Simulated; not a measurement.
CsCl-type CuZn, relaxed (plane waves) with several density functionals, some of them with a dispersion correction (D3, D4) or nonlocal correlation (rVV10). Each gives its own volume and its own bulk modulus:

```tsv
level	V0 (Å³/atom)	bulk modulus B0 (GPa)	ln V0	ln B0
PBEsol-D3(BJ)	11.770	156.1	2.4656	5.0505
r²SCAN	12.442	134.2	2.5211	4.8993
PBE-D4	12.464	131.3	2.5228	4.8775
rVV10	13.197	112.3	2.5800	4.7212
revPBE	13.376	104.4	2.5935	4.6482
BLYP	13.891	91.19	2.6312	4.5129
```

**Question.** Fit a straight line to ln B0 against ln V0. What does it predict for PBEsol, whose volume is 12.304 Å³/atom?

**Answer.** With x = ln V0 and y = ln B0: means 2.55237 and 4.78493; Σ(Δx Δy) = -0.05819, Σ(Δx²) = 0.01805, so the slope is -3.22. At x = 2.5099 the line gives y = 4.78493 + (-3.22) × (2.5099 − 2.55237) = 4.9217, or 137.2 GPa. The run with PBEsol gives 136.8 GPa, -0.3 % from the line. The rows used scatter about it by up to 2.6 %, while the largest value lies 71 % above the smallest.

Measured: 116 GPa (measured, temperature not stated, not corrected to a static lattice; as tabulated in Nepal et al. (2020), arXiv:2007.11150).

The program's density-functional and Hartree–Fock values are scalar-relativistic unless marked +SOC, with PAW data made under PBE.

The program is a quantum-chemistry and plane-wave code.
